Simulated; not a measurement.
**Several settings converged on Y₂In (P3m1, 6 atoms in the cell)**

```yaml
crystal:
  lattice:
    - [5.37801, 0.00000, 0.00000]
    - [-2.68900, 4.65749, 0.00000]
    - [0.00000, 0.00000, 6.75005]
  atoms:
    - { symbol: Y, position: [0.00000, 0.00000, 0.00741], spin: 1.0 }
    - { symbol: Y, position: [0.00000, 0.00000, 0.50000], spin: 1.0 }
    - { symbol: Y, position: [0.33333, 0.66667, 0.75000] }
    - { symbol: Y, position: [0.66667, 0.33333, 0.25000] }
    - { symbol: In, position: [0.33333, 0.66667, 0.25000] }
    - { symbol: In, position: [0.66667, 0.33333, 0.75000] }
```
(The spins are starting values, not results.)

Base method: PBEsol, default PAW files made with PBE (plane waves).

Base settings: basis.ecutwfc = 420 eV; kpoints.mp_grid.grid = 3 3 2; hamiltonian.xc = pbesol; hamiltonian.pseudopotentials = {kind: paw} (the program's default PAW files); magnetization.spin_polarized = true; scf.occupations.method = gaussian; scf.occupations.width = 0.1 eV.

The count of work is k-points × plane waves × bands × iterations; it is no time. Core times come from one kind of shared machine, to one figure; runs under 30 s give none.

**The cutoff for other potential files**

Level: DFT, PBEsol, plane waves, harder PAW files (source: dft) made with PBE.

In this ladder: hamiltonian.pseudopotentials = {kind: paw, source: dft}.

The second cell is the first with its lattice scaled by 0.98.

The mesh stays at the base's, so the ladder's end is converged at best in this setting alone.

The first pressure column holds the program's estimate of the finite-basis (Pulay) stress, which hides part of the cutoff error; the other is without it.

Only quantities that move along the ladder and can be compared are tabulated.

```csv
basis.ecutwfc,free energy less the last step's (meV/atom),energy of the compressed cell less the first (meV/atom),pressure (GPa),pressure without the Pulay estimate (GPa),count of work / last,core time / last (rough)
320 eV,5223.29,114.91,-2.29,-145.30,0.12,–
390 eV,1053.93,-27.54,-2.08,-38.99,0.15,–
495 eV,72.85,-3.75,-2.02,-5.79,0.21,–
605 eV,2.45,-4.12,-2.01,-2.19,0.25,–
710 eV,0.28,-4.08,-2.01,-2.01,0.35,–
850 eV,0.22,-4.07,-2.01,-2.01,0.46,0.5
1065 eV,0.10,-4.07,-2.01,-2.01,0.65,0.6
1420 eV,0.00,-4.07,-2.01,-2.01,1.0,1
```

Coarsest basis.ecutwfc that holds the pressure within 0.2 GPa of the last step, with all finer ones: 390 eV, at 0.15 of the last step's count of work; the step before is off by 0.28 GPa.

Coarsest basis.ecutwfc that holds the pressure without the Pulay estimate within 0.1 GPa of the last step, with all finer ones: 710 eV, at 0.35 of the last step's count of work; the step before is off by 0.19 GPa.

Coarsest basis.ecutwfc that holds the free energy within 2 meV/atom of the last step, with all finer ones: 710 eV, at 0.35 of the last step's count of work; the step before is off by 2.5 meV/atom.

The energy difference between the two cells stays within 1 meV/atom of the last step's from 495 eV on, the total only from 710 eV on: much of the error is common to both cells and cancels.

At the lowest cutoff the pressure without the Pulay estimate lies 143 GPa under the last step's, the usual sign of Pulay stress in an incomplete plane-wave basis.

**The relaxed cell against the cutoff**

On Y2In (P6_3/mmc, 6 atoms in the cell): atoms on their sites.

In this ladder: relax = cell and atoms.

The mesh stays at the base's, so the ladder's end is converged at best in this setting alone.

Only quantities that move along the ladder and can be compared are tabulated.

| basis.ecutwfc | relaxed volume (Å³/atom) | relaxation steps | core time / last (rough) |
|---|---|---|---|
| 250 eV | 27.191 | 22 | 0.7 |
| 295 eV | 27.148 | 10 | 0.4 |
| 355 eV | 27.129 | 5 | 0.3 |
| 420 eV | 27.113 | 5 | 0.4 |
| 505 eV | 27.112 | 5 | 0.5 |
| 630 eV | 27.112 | 5 | 0.6 |
| 840 eV | 27.112 | 5 | 1 |

Coarsest basis.ecutwfc that holds the relaxed volume within 0.027 Å³/atom of the last step, with all finer ones: 355 eV, at about 0.3 of the last step's time; the step before is off by 0.035 Å³/atom.

At the lowest cutoff the cell relaxes to a volume 0.3 % larger than at the highest. The program relaxes on a stress corrected for the finite basis.

On the base run: the starting cell comes from a database of computed structures (which also holds hypothetical and non-ambient phases and stackings), without a prior relaxation at this level. Its lattice was rescaled by up to half a per cent. One atom was moved a little off its site on purpose. The moments shrank to a small part of their start, a low-spin state that need not be the lowest. Without a gap this mesh is coarse (it stands for a supercell whose shortest vector is 14 Å).

Left out of this page: 1 run of the series failed or unconverged.

Keys are those of the program.
